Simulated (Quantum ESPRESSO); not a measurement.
Quantum ESPRESSO 7.5, DFT, PBE, plane waves, SSSP 1.1.2 efficiency PBE: hBN sheet, 2x2, atoms displaced (B4N4), 8 atoms. Basis and mesh were picked for this test and aren't claimed converged.

```json
{
  "cell": "5.01, 5.01, 30.00 Å; 90, 90, 120°",
  "distance_to_the_nearest_atom": "1.21 to 1.44 Å",
  "task": "scf",
  "k mesh": "3×3×1",
  "ecutwfc": "45 Ry",
  "ecutrho": "360 Ry",
  "occupations": "fixed",
  "conv_thr": "8e-09 Ry",
  "tprnfor": "true",
  "tstress": "false",
  "k-point pools (-nk)": "2",
  "diagonalization": "david (default)",
  "k-points computed": "5",
  "bands": "16",
  "electrons": "32",
  "G-vectors of the density": "507631",
  "FFT grid": "60×60×360"
}
```

Settings of this run: mixing_mode = local-TF, mixing_beta = 0.1, mixing_ndim = 8; 8 ranks.

```tsv
SCF iteration	band solver's avg # of iterations (first pass)	estimated scf accuracy (Ry)
1	2.0	2.03327940
2	1.0	1.72662657
3	2.0	0.15455214
4	5.0	0.22199515
5	1.0	0.21088569
6	1.0	0.26454206
7	5.0	0.10760214
8	1.0	0.09678949
9	2.0	0.03959160
10	5.0	0.03709155
11	1.0	0.05094447
12	5.0	0.03324167
13	1.0	0.02431847
14	1.8	0.01223832
…	…	…
27	4.6	0.00034102
28	3.8	0.00015688
29	2.4	0.00010057
30	3.6	0.00010052
31	5.0	0.00019667
32	3.8	0.00001674
33	4.2	0.00000974
34	4.0	0.00001105
…	…	…
46	1.0	0.00000017
47	2.6	0.00000011
48	2.4	0.00000006
49	2.8	0.00000005
50	1.0	0.00000003
51	2.8	0.00000001
52	1.6	0.00000001
53	2.0	8.0E-09
```

It converged after 53 SCF iterations.

Task: Which change of one setting makes this cycle converge in far fewer steps?

Result: One answer among several that fit: mixing_beta = 0.7 (24 SCF iterations), all else kept. The other changes of this size gave: mixing_mode = plain (30); mixing_beta = 0.4 (30); mixing_beta = 0.2 (40); mixing_mode = TF (not converged). With more settings changed, the fewest of all runs of this system: mixing_mode = plain (default), mixing_beta = 0.7 (default) (13). The first change moves the result by: energy equal as printed, forces (largest component) 0.33 meV/Å. Counts are of single runs.
